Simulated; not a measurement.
Consider a 16-atom cell of (Al,Ga,In)P started in the zinc blende structure, site fractions Al 0.375, Ga 0.375, In 0.250, short-range order -0.14 among the nearest mixed sites (0 is random, a negative value favours unlike neighbours), space group R3m at the end, an ordered arrangement that its symmetry holds. Its start:

```
CELL_PARAMETERS angstrom
      0.00000     5.60709     5.60709
      5.60709     0.00000     5.60709
      5.60846     5.60846    -0.00136
ATOMIC_POSITIONS crystal
  In 0.00080 0.00080 0.99759
  Al 0.00033 0.00033 0.50190
  Ga 0.00074 0.50003 0.99920
  Al 0.00033 0.49744 0.50190
  Ga 0.50003 0.00074 0.99920
  Al 0.49744 0.00033 0.50190
  Ga 0.50003 0.50003 0.99920
  In 0.49928 0.49928 0.50215
  P  0.13070 0.13070 0.13008
  P  0.13121 0.13121 0.60638
  P  0.13070 0.60853 0.13008
  P  0.10771 0.63087 0.63056
  P  0.60853 0.13070 0.13008
  P  0.63087 0.10771 0.63056
  P  0.63045 0.63045 0.10866
  P  0.63087 0.63087 0.63056
```

The mixing enthalpy is taken against the end members in the zinc blende type, relaxed in the same cell and mesh.

Levels used, each named beside its values: PBE (plane waves to 420 eV, PAW); HSE06 (plane waves to 420 eV, PAW). Geometries and values that name no level are of the first. Scalar-relativistic, without spin–orbit coupling; PBE gaps are too small against experiment. Its k-point mesh 4×4×4, Fermi–Dirac width 0.01 eV. HSE06 ran on meshes of its own (3×3×3); its edges and gaps are taken over the mesh and over extra points off it, mostly where PBE has its edges.

| end member | weight | volume per atom (Å³) | PBE gap (eV) |
|---|---|---|---|
| AlP | 0.375 | 20.91 | 1.63 |
| GaP | 0.375 | 20.88 | 1.57 |
| InP | 0.250 | 26.46 | 0.44 |

**Question.** Predict the alloy's volume, bond lengths, mixing enthalpy and gap.

**Answer.** The volume per atom comes out as 22.15 Å³ and the Al–P bonds (within 1.22 times the sum of covalent radii) is 2.396 Å on average, from 2.394 to 2.399 (12). The Ga–P bonds (within 1.22 times the sum of covalent radii) comes out as 2.403 Å on average, from 2.403 to 2.404 (12). The In–P bonds (within 1.22 times the sum of covalent radii) is 2.535 Å on average, from 2.532 to 2.542 (8). The mixing enthalpy per site of the mixed sublattice comes out as 36 meV. The departure of the mean lattice parameter from Vegard's line is under 0.15 %, inside the noise of the relaxations and the PBE gap over the mesh and listed points off it comes out as 1.31 eV. The HSE06 gap (3×3×3 mesh) is 2.12 eV.
